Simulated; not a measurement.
A bare Na wire along [111], 7 atoms a period, relaxed period 3.523 Å, strained with the atoms kept at their unstrained fractional positions, so the cross-section doesn't change.

| strain | energy (meV a period) | axial force (nN) |
|---|---|---|
| -0.015 | +4.5 | -0.25 |
| +0.015 | +2.7 | +0.18 |

Level of theory: PBE (plane waves to 420 eV, PAW). Mesh 1×1×18. No spin polarisation. Isolated but for its images some 11 Å away. An idealised model, cut from the bulk lattice. In relaxing the unstrained wire, only distortions within the start's symmetry and period were free. Buckling under compression is shut out by symmetry and the short period. Energies are free energies at a Fermi–Dirac width of 0.05 eV, from the unstrained cell.

Largest distance between nuclei across the axis 6.7 Å.

Problem. Work out the axial stiffness dF/dε at fixed cross-section in two ways, and what it means for a modulus.

Solution. From the forces: (+0.18 − (-0.25))/0.030 = 14.3 nN. From the energies: (E₊ + E₋)/(ε² c) = 0.0072 eV/(0.015² × 3.523 Å) = 9.08 eV/Å = 14.5 nN. The two agree to within 2 %. Letting the cross-section relax could only lower the stiffness. A modulus needs an area, which is a convention at this size: a disc as wide as the nuclei (6.7 Å) gives 41 GPa, one 2.5 Å wider 22 GPa.
